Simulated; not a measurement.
The reference is Si in the diamond structure (space group Fd-3m, No. 227; a = 5.4703 Å). Axes: x, y, z lie along the cube axes.

The values are results of Kohn–Sham DFT with the PBE functional, run with PAW and 420 eV plane waves, no spin-orbit coupling, not measurements.

Now apply this change: uniaxial strain ε_zz = +2.00 %, all other strain components held at zero; the atoms relax in the strained cell.

Problem. Predict the stress tensor and what it implies for the stiffness.

Solution. Stress of the strained cell less that of the base (GPa, compression positive):
```
  -1.04    0.00    0.00
   0.00   -1.04    0.00
   0.00    0.00   -3.00
```

Then −Δσ_ii/ε with ε = 0.0200 gives secant stiffness values (nonlinear terms included at this strain): C33 ≈ 150 GPa, C13 ≈ 52 GPa and C23 ≈ 52 GPa.

Whether these cells are dynamically stable was not tested.
